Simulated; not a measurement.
## Worked example: self-consistent single point of TiSi2 (P1, 6 atoms in the cell) in the unnamed code

Method: LDA (PW92), harder PAW files (source: dft) made with PBE (plane waves; the unnamed code).

Input as run:

Unnamed-code input:
```yaml
crystal:
  lattice:
    - [0.000000, 4.117515, 4.262900]
    - [2.389510, 0.000000, 4.262900]
    - [2.389510, 4.117515, 0.000000]
  atoms:
    - { symbol: Ti, position_ang: [2.488909, 4.144538, 4.279393] }
    - { symbol: Ti, position_ang: [3.398765, 6.150019, 6.367737] }
    - { symbol: Si, position_ang: [2.427016, 6.854213, 4.206877] }
    - { symbol: Si, position_ang: [2.496744, 1.316555, 4.377180] }
    - { symbol: Si, position_ang: [1.225690, 3.540318, 2.093557] }
    - { symbol: Si, position_ang: [1.105179, 0.640689, 2.121202] }
basis:
  ecutwfc: 740.0 eV
kpoints:
  mp_grid: { grid: [5, 5, 5] }
hamiltonian:
  xc: lda
  pseudopotentials: { kind: paw, source: dft }
scf:
  occupations: { method: fermi_dirac, width: 0.1 eV }
output:
  forces: true
  eigenvalues: true
  stress: true
```

Output (repeated stretches shortened):

```
Pseudopotentials: kind: paw
Pseudopotential: Ti, paw, valence charge 12
Pseudopotential: Si, paw, valence charge 4
Crystal: 6 atoms, lattice volume = 83.884 Å³
Basis set: ecut = 740 eV, 3819 PW (Γ)
Bands: 26, of which v1, the nominal top of the filled ones, is band 20 counted from 1 (19 counted from 0)
Symmetry: 1 space group operations
Space group: P1 (ITA 1), of the structure as read, at distance tolerance 4.4e-5 Å
k-points: 63 of 125 (time reversal used)
PAW frozen core: Ti, regenerated for the run's functional, and the local potential with it
PAW frozen core: Si, regenerated for the run's functional, and the local potential with it
Initial density: superposition of atomic densities (chi_scale 0.1, normalization cell, long waves kept (reshape's long-wave potential 0.00 eV rms))
Initial wavefunctions: pseudopotential atomic-orbital guess
Eigensolver: davidson
Functional: x = slater, c = lda
SCF iter   1: F=—  HF=-7341.031198 eV  |F-HF|=—  |Δ(HF+E_count)|=         —  Δρ=9.30e-2  dr2=9.92e0  ethr=3.10e-3  ⟨swp⟩=7.6  Hψ=8910  notcnv=0
all-band conjugate gradients solve this SCF's bands
preconditioner: auto → Kerker (q_TF=auto, 2.412 Å⁻¹)
SCF iter   2: F=—  HF=-7338.763371 eV  |F-HF|=—  |Δ(HF+E_count)|=    2.27e0  Δρ=3.00e-2  dr2=5.93e-1  ethr=3.10e-3  ⟨swp⟩=4.0  Hψ=4487  notcnv=0
SCF iter   3: F=—  HF=-7338.650610 eV  |F-HF|=—  |Δ(HF+E_count)|=   1.13e-1  Δρ=1.70e-2  dr2=2.12e-1  ethr=1.48e-3  ⟨swp⟩=2.0  Hψ=1999  notcnv=0
SCF iter   4: F=—  HF=-7338.578198 eV  |F-HF|=—  |Δ(HF+E_count)|=   7.24e-2  Δρ=1.45e-3  dr2=2.01e-3  ethr=5.31e-4  ⟨swp⟩=2.2  Hψ=2597  notcnv=0
SCF iter   5: F=—  HF=-7338.577888 eV  |F-HF|=—  |Δ(HF+E_count)|=   3.09e-4  Δρ=3.66e-4  dr2=1.23e-4  ethr=5.01e-6  ⟨swp⟩=2.1  Hψ=2472  notcnv=0
SCF iter   6: F=—  HF=-7338.577869 eV  |F-HF|=—  |Δ(HF+E_count)|=   1.96e-5  Δρ=9.08e-5  dr2=9.93e-6  ethr=3.07e-7  ⟨swp⟩=2.3  Hψ=2371  notcnv=0
SCF iter   7: F=—  HF=-7338.577822 eV  |F-HF|=—  |Δ(HF+E_count)|=   4.65e-5  Δρ=1.91e-5  dr2=4.87e-7  ethr=2.48e-8  ⟨swp⟩=2.1  Hψ=2254  notcnv=0
SCF iter   8: F=-7338.577822 eV  HF=-7338.577822 eV  |F-HF|=1.48e-8  |Δ(HF+E_count)|=   6.23e-8  Δρ=4.66e-6  dr2=1.99e-8  ethr=2.50e-10  ⟨swp⟩=8.3  Hψ=7992  notcnv=0
SCF 1 converged in 8 iterations: F = -7338.577822 eV  dr2 = 1.99e-8
SCF converged after 8 iterations
Free energy (F): -7338.577822 eV
Harris-Foulkes:  -7338.577822 eV  (|F-HF|=1.48e-8)
Internal energy: -7338.500310 eV  (E = F + TS)
E sigma→0 (E₀):  -7338.539066 eV
Entropy (-TS):   -0.077512 eV (-12.919 meV/atom)
Fermi energy:    12.354021 eV
--- Per-component energies (eV) ---
  E_band       = -218.906872
  E_kinetic    = 1168.585655
  E_local      = -3114.345249  (includes V_loc(G=0)·N_el)
  E_nonlocal   = 743.892246
  E_hartree    = 917.167468
  E_xc         = -584.505446
  E_vxc        = -639.003802  (∫ρ·V_xc dr)
  E_paw        = -3805.645718  (= ΣΔE_a)
  E_vpaw       = -212.377057  (= ΣTr[D̂ρ^β])
  E_aug_tail   = 0.000060  (compensation charges beyond the density's cutoff)
  E_ewald      = -2664.636810
  E_core_change = 0.987484  (= ΣΔE_core)
  E_smearing   = -0.077512  (= −TS)
  E_closure    = -0.000000  (closes the sum)
  Σ components = -7338.577822   (vs F -7338.577822, Δ=0.00e0)
--- Forces (eV/Å), atoms counted from 1 ---
  atom   1  Ti    -1.60789279    -0.27137593    -0.20435679
  atom   2  Ti     1.87682901     0.20085340     0.53664226
  atom   3  Si    -0.19169069     0.12752154    -0.49381070
  atom   4  Si    -0.72736659     0.46585326    -0.78377434
  atom   5  Si    -0.20552146    -0.92785258     0.68303197
  atom   6  Si     0.85564368     0.40499987     0.26226444
  max |Σ_I F_I| component: 3.17e-6 eV/Å
--- Stress (GPa, compression-positive) ---
       -2.749757       0.038257       1.798575
        0.038257      -3.603261      -3.787992
        1.798575      -3.787992      -1.323039
  P = ⅓ Tr σ = -2.5587 GPa (-25.587 kbar)
  The stress holds the Pulay correction. Without it, at fixed plane waves, as pw.x and ABINIT print it: P = -2.5626 GPa
--- Band table (eV; the first three rows and the last of 63) ---
  k-point 0: bands = ["-43.2986", "-43.2609", "-20.0345", "-19.9784", "-19.9207", "-19.9076", "-19.8901", "-19.8302", "-0.1919", "5.3987", "6.5224", "7.1360", "7.6540", "8.2553", "8.8417", "9.6573", "10.0505", "10.5752", "10.8018", "11.0725", [...]
  k-point 1: bands = ["-43.2973", "-43.2621", "-20.0377", "-19.9758", "-19.9328", "-19.9061", "-19.8864", "-19.8283", "0.2282", "4.8166", "5.5198", "6.7614", "7.7320", "8.6560", "9.1165", "9.7051", "10.2575", "10.6892", "11.0868", "11.3542", [...]
  k-point 2: bands = ["-43.2949", "-43.2642", "-20.0428", "-19.9734", "-19.9510", "-19.9035", "-19.8800", "-19.8252", "1.3817", "3.4274", "4.3596", "6.6166", "7.4592", "8.2495", "9.6884", "10.1034", "10.3595", "11.2564", "11.8862", "12.3622", [...]
  k-point 62: bands = ["-43.2906", "-43.2685", "-20.0128", "-19.9822", "-19.9382", "-19.8989", "-19.8909", "-19.8550", "1.4088", "3.6827", "4.2626", "6.0728", "7.9406", "8.2933", "9.2958", "10.1033", "10.9311", "11.3697", "11.5167", "12.1827", [...]
```

The run converged in 8 iterations.

The starting cell comes from a database of computed structures (which also holds hypothetical and non-ambient phases and stackings), without a prior relaxation at this level. Its atoms were displaced at random from the sites of space group no. 70. Spin polarisation is off. Forces in this geometry exceed 1 eV/Å. The unnamed code's pressure includes its estimate of the finite-basis (Pulay) stress.

Cost on one core of a shared machine: roughly 50 s.
